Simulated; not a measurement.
Faces of hcp Os in 1x1 cells, as slabs relaxed from ideal cuts; for each face the lowest of the symmetric, stoichiometric cuts and spin starts that were computed. The slabs keep the symmetry of their cuts; real faces may buckle, or reconstruct in larger cells. No spin-orbit coupling, no Hubbard U.

Level of theory: PBE (plane waves to 420 eV, PAW).

```csv
face,cell area (Å²),outermost plane spacing of the ideal cut (Å),γ unrelaxed (J/m²),γ relaxed (J/m²),"work function, top face (eV)"
(0001),6.57,2.17,3.09,2.96,5.31
(10-10),11.97,0.80,3.56,3.43,5.07
(10-11),13.66,0.35,3.62,3.47,(withheld)
(10-12),17.77,1.07,3.86,3.62,4.85
(11-20),20.73,1.38,4.34,(withheld),4.78
(11-21),21.75,0.66,4.23,3.98,4.68
(11-22),24.55,1.16,4.03,3.81,4.94
(11-23),28.61,0.50,4.18,3.93,4.73
(20-21),24.83,0.19,3.71,3.57,5.16
(21-30),31.67,0.30,4.20,4.00,4.85
(21-31),32.35,0.15,4.18,3.97,4.73
(21-32),34.29,0.56,4.10,3.86,4.83
(30-32),38.24,0.75,3.71,3.56,5.19
(31-41),43.66,0.11,4.07,(withheld),4.83
(31-42),45.12,0.21,4.08,3.88,4.87
```

**Question.** Fill in the missing entries.

**Answer.** 
- (10-11), work function, top face (eV): 5.24
- (11-20), γ relaxed (J/m²): 4.14
- (31-41), γ relaxed (J/m²): 3.87
